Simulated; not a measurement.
Consider NaCl in the rock salt structure (space group Fm-3m, No. 225; a = 5.6955 Å). Axes: x, y, z lie along the cube axes.

Calculations: plane-wave PAW DFT at the PBE level (unnamed code 420 eV), no spin-orbit coupling.

Base values:

The band gap is 5.00 eV.

Now apply this change: the cell is stretched by 1.50 % along z with no lateral relaxation, atoms relaxed at fixed cell.

Task: Estimate the effect on the band gap.

Result: The band gap falls by 0.062 eV to 4.93 eV.

Task: What happens to the stress?

Result: The stress (xx, yy, zz, yz, xz, xy; compression positive) comes out as (-0.17, -0.17, -0.63, 0.00, 0.00, 0.00) GPa.

Task: How does this affect the energy relative to the base?

Result: The energy rises by 0.7 meV/atom.

The cells carry an imposed strain or load. Whether these cells are dynamically stable was not tested.
